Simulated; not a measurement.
The parent structure is TiO$_{2}$ in the anatase structure (space group I4_1/amd, No. 141; a = 3.798 Å, c = 9.704 Å).

(Cell as relaxed with PBE.)

Levels (PAW, earlier PAW set): PBE (420 eV, no spin-orbit coupling); PBEsol (420 eV, scalar-relativistic without spin-orbit coupling).

Each level relaxes its own structure.

| base | PBE | PBEsol |
|---|---|---|
| volume per atom | 11.67 Å³ | 11.32 Å³ |
| lattice parameter a | 379.8 pm | 377.0 pm |
| band gap | 2.13 eV | 2.11 eV |

Perturbation: full substitution Ti → Tl; the structure is relaxed again.

| quantity | PBE | PBEsol |
|---|---|---|
| shortest interatomic distance | 216.0 pm | ? |
| c/a ratio | 2.459 | ? |

**Question.** Given the PBE results, estimate those of PBEsol.

**Answer.** 
- shortest interatomic distance, PBEsol: 208.7 pm
- c/a ratio, PBEsol: 2.425

PBE's shortest interatomic distance lies 7.3 pm above PBEsol's (3.5 %); PBE's c/a ratio lies 0.034 above PBEsol's. Neither level is exact; PBEsol is the comparison here, not a measurement.

The magnetic state is the one reached from the starting moments; the real material's order can differ, and small cells can't hold many antiferromagnetic ones. Spin-orbit coupling, missing from the scalar runs, can matter with Tl. Stability against distortions was not tested. As relaxed here, TlO2 is a hypothetical phase, not in the database extracts checked. Spin-polarised in the final run: PBE TlO2; the other runs are not.
